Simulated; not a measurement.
Base system: GaP in the zinc blende structure (space group F-43m, No. 216; a = 5.5064 Å). Axes: x, y, z lie along the cube axes.

The values are results of Kohn–Sham DFT with the PBE functional, run with PAW and 420 eV plane waves, no spin-orbit coupling, earlier PAW set, not measurements.

Perturbation: uniaxial strain ε_xx = −0.48 %, all other strain components held at zero; the atoms relax in the strained cell.

Question: Predict the stress tensor and what it implies for the stiffness.

Answer: Stress of the strained cell less that of the base (GPa, compression positive):
```
   0.60    0.00    0.00
   0.00    0.26    0.00
   0.00    0.00    0.26
```

Then −Δσ_ii/ε with ε = -0.0048 gives relaxed-ion elastic constants: C11 ≈ 126 GPa, C12 ≈ 54 GPa and C13 ≈ 54 GPa.

Stability against distortions was not tested.
